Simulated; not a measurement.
Base system: TeO₂ (space group P2_12_12_1, No. 19; a = 4.996 Å, b = 4.999 Å, c = 7.653 Å). Axes: x, y, z lie along a, b, c of the conventional cell.

Method: PBE, PAW, 420 eV (no spin-orbit coupling), earlier PAW set.

The change: the cell is stretched by 0.71 % along z with no lateral relaxation, atoms relaxed at fixed cell.

**Question.** Predict the stress tensor and what it implies for the stiffness.

**Answer.** Stress of the strained cell less that of the base (GPa, compression positive):
```
  -0.07    0.00    0.00
   0.00   -0.07    0.00
   0.00    0.00   -0.47
```

Then −Δσ_ii/ε with ε = 0.0071 gives relaxed-ion elastic constants: C33 ≈ 67 GPa.

Stability against distortions was not tested.
